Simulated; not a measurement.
A periodic model of liquid or glassy (it is in mid-quench) Zr20O40H2: The frame is taken from the quench, at a set temperature of 2392 K (mean kinetic temperature of the ramp that ends there 2480 K), run with the CHGNet potential and a short-range wall. O atoms were pushed apart under 1.9 Å during the dynamics, to hinder bonds among them. The volume is set by the preparation, not predicted. It is a model cell: composition and starting density were chosen by hand, and all elements were melted together. Formal charges leave 2 electrons over. The stretch lasted under a few ps.

```
CELL_PARAMETERS angstrom
      9.21326     0.00000     0.00000
      0.00000     9.21326     0.00000
      0.00000     0.00000     9.21326
ATOMIC_POSITIONS crystal
  Zr 0.13288 0.50734 0.60237
  Zr 0.59081 0.06531 0.26945
  Zr 0.50720 0.13595 0.94526
  Zr 0.98729 0.44114 0.93493
  Zr 0.35320 0.80585 0.53001
  Zr 0.86482 0.09718 0.90752
  Zr 0.88343 0.79187 0.08121
  Zr 0.92832 0.92867 0.51388
  Zr 0.30146 0.24024 0.42334
  Zr 0.55584 0.49562 0.44847
  Zr 0.43570 0.46183 0.78133
  Zr 0.44051 0.72833 0.17706
  Zr 0.68061 0.74407 0.77341
  Zr 0.64528 0.49864 0.07587
  Zr 0.15994 0.17677 0.74818
  Zr 0.72635 0.22847 0.60597
  Zr 0.19835 0.08493 0.14904
  Zr 0.95430 0.38714 0.27811
  Zr 0.27348 0.79061 0.88514
  Zr 0.07391 0.70407 0.29337
  O  0.20805 0.95421 0.32978
  O  0.53121 0.70760 0.55275
  O  0.17322 0.42915 0.11079
  O  0.51021 0.52595 0.23481
  O  0.82394 0.31220 0.06523
  O  0.21961 0.38592 0.80640
  O  0.53442 0.23442 0.46552
  O  0.60644 0.41691 0.66872
  O  0.14901 0.72257 0.06524
  O  0.43098 0.21594 0.21870
  O  0.28643 0.66449 0.67976
  O  0.01957 0.54764 0.39758
  O  0.34208 0.05314 0.51285
  O  0.70241 0.05337 0.07512
  O  0.08328 0.25852 0.54217
  O  0.44493 0.60378 0.93656
  O  0.48494 0.86813 0.32224
  O  0.67512 0.74976 0.17567
  O  0.23754 0.96162 0.74687
  O  0.88995 0.32175 0.79609
  O  0.47137 0.82917 0.77955
  O  0.11591 0.25365 0.29132
  O  0.76945 0.63527 0.94588
  O  0.67938 0.10326 0.77822
  O  0.08951 0.19995 0.95824
  O  0.39676 0.18349 0.75858
  O  0.07215 0.58226 0.78263
  O  0.94028 0.08079 0.69189
  O  0.99530 0.99063 0.06946
  O  0.80165 0.75912 0.59432
  O  0.34449 0.44414 0.53685
  O  0.34817 0.95141 0.04086
  O  0.95598 0.88512 0.28513
  O  0.28976 0.65786 0.35198
  O  0.54995 0.35648 0.94639
  O  0.91966 0.58247 0.12806
  O  0.76596 0.07891 0.43029
  O  0.75837 0.38738 0.41562
  O  0.82919 0.86875 0.87321
  O  0.06189 0.75148 0.54983
  H  0.22630 0.51211 0.11161
  H  0.37361 0.06823 0.63120
```

These are PBE, scalar-relativistic without spin-orbit coupling (plane waves to 420 eV, PAW) values and carry that method's errors. Sampling: the zone centre alone; Fermi-Dirac width 0.1 eV; no spin polarisation.

**Question.** What static pressure (without the ions' kinetic part) does the frame have on this sampling and cutoff?

**Answer.** 0.82 GPa

**Question.** Give the forces on the atoms.

**Answer.** 
| atom | Fx | Fy | Fz |
|---|---|---|---|
| Zr1 | -0.21 | 1.92 | 0.44 |
| Zr2 | 0.70 | -0.59 | 2.20 |
| Zr3 | 0.17 | -0.80 | -1.15 |
| Zr4 | 2.72 | 0.46 | 0.29 |
| Zr5 | -2.44 | 2.63 | -0.91 |
| Zr6 | 1.25 | 0.71 | 2.10 |
| Zr7 | -2.94 | 2.50 | -1.74 |
| Zr8 | -0.03 | -2.66 | 0.69 |
| Zr9 | 0.61 | 0.19 | 0.35 |
| Zr10 | 0.76 | -0.21 | 1.60 |
| Zr11 | -4.05 | -1.87 | -0.65 |
| Zr12 | -0.84 | 1.43 | 0.29 |
| Zr13 | -0.33 | 1.27 | -1.92 |
| Zr14 | 3.42 | -0.14 | -1.69 |
| Zr15 | 0.02 | -0.72 | 0.21 |
| Zr16 | 0.51 | 0.13 | -0.98 |
| Zr17 | -2.26 | -1.78 | 0.29 |
| Zr18 | -1.87 | -1.42 | -1.36 |
| Zr19 | -0.37 | 0.41 | -2.28 |
| Zr20 | 5.45 | 4.87 | -1.14 |
| O21 | -0.39 | 0.97 | -2.19 |
| O22 | 2.30 | -3.47 | -0.95 |
| O23 | -3.22 | -3.07 | -0.23 |
| O24 | -0.48 | -1.25 | 0.91 |
| O25 | 0.44 | 2.05 | 1.79 |
| O26 | 0.63 | -0.04 | -1.12 |
| O27 | 0.50 | 0.73 | -0.18 |
| O28 | 1.79 | 0.76 | -0.94 |
| O29 | 0.54 | 0.63 | 0.45 |
| O30 | -1.11 | -1.95 | -1.27 |
| O31 | 0.59 | -1.54 | 1.02 |
| O32 | -1.53 | -5.12 | 3.05 |
| O33 | 1.01 | -1.09 | 4.09 |
| O34 | -2.27 | 0.39 | 0.42 |
| O35 | 2.26 | 1.84 | 1.55 |
| O36 | 0.68 | 1.78 | 2.52 |
| O37 | 0.58 | 3.07 | 0.79 |
| O38 | -0.51 | -0.66 | -1.18 |
| O39 | -1.84 | -0.66 | 0.93 |
| O40 | -0.93 | -0.40 | -1.72 |
| O41 | 2.22 | 1.01 | 0.84 |
| O42 | 0.25 | -1.74 | -1.06 |
| O43 | -1.45 | -2.75 | -2.11 |
| O44 | -1.86 | 0.51 | 0.44 |
| O45 | -0.43 | 0.04 | -0.88 |
| O46 | 0.31 | 0.43 | 0.67 |
| O47 | -3.42 | 0.97 | 2.16 |
| O48 | 0.32 | -1.37 | -1.00 |
| O49 | 0.58 | 0.26 | -1.48 |
| O50 | -0.51 | 1.90 | 0.33 |
| O51 | 0.45 | -1.47 | -0.75 |
| O52 | 1.50 | 0.71 | -0.15 |
| O53 | -2.26 | -1.82 | 2.03 |
| O54 | 0.57 | 0.91 | -0.34 |
| O55 | -0.32 | -1.80 | 0.29 |
| O56 | 1.00 | -2.40 | 3.04 |
| O57 | -0.31 | -0.26 | 0.37 |
| O58 | 0.85 | 0.98 | -0.68 |
| O59 | 0.16 | 1.49 | 0.33 |
| O60 | 1.44 | 1.43 | -2.07 |
| H61 | 1.61 | 3.24 | -0.29 |
| H62 | -0.03 | 0.44 | -2.09 |
(forces in eV/Å)
